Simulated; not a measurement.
Consider FeSbO4 (space group Cmmm, No. 65; a = 6.4715 Å, b = 6.7186 Å, c = 3.1030 Å; ferromagnetic; a cell from a computed database, its experimental status unchecked).

The values are results of DFT with PBEsol+U (U_eff on d states: Fe 5.30 eV), PAW potentials and a 420 eV plane-wave cutoff, no SOC, not measurements.

For the base:

The band gap comes out as 1.10 eV and the volume per atom is 11.24 Å³.

The change: the run starts spin-polarised, set up for antiferromagnetic order, in a 12-atom cell (cell doubled with q = (1/2, 1/2, 1/2) in the reciprocal basis of the base), and the cell is relaxed again.

Starting cell:

```xyz
12
Lattice="-3.2358 -3.3593 3.1030 3.2358 3.3593 3.1030 -3.2358 3.3593 -3.1030" Properties=species:S:1:pos:R:3 pbc="T T T"
Fe    -3.2358     0.0000     1.5515
Fe     0.0000     3.3593     1.5515
Sb     0.0000     0.0000     0.0000
Sb     0.0000     0.0000     3.1030
O     -1.2724     3.3593     3.1030
O     -1.2724     3.3593     0.0000
O      1.2724     3.3593     3.1030
O     -1.9633     0.0000     3.1030
O     -3.2358     2.0656     1.5515
O     -3.2358     2.0656    -1.5515
O      0.0000     1.2938     4.6545
O      0.0000     1.2938     1.5515
```

The run ends antiferromagnetic, with the two Fe moments antiparallel.

**Question.** What does the calculation give for the band gap and volume per atom after the change?

**Answer.** The band gap goes up by 0.54 eV (1.10 eV → 1.64 eV); the volume per atom stays 11.24 Å³.

The magnetic state is the one reached from the starting moments; the real material's order can differ, and small cells can't hold many antiferromagnetic ones. Spin-orbit coupling, missing from the scalar runs, can matter with Sb. Whether these cells are dynamically stable was not tested. Where the two band edges lie in opposite spin channels, the gap is a spin-flip gap. The U values are a database's picks, fitted on other projectors than the ortho-atomic ones used here.
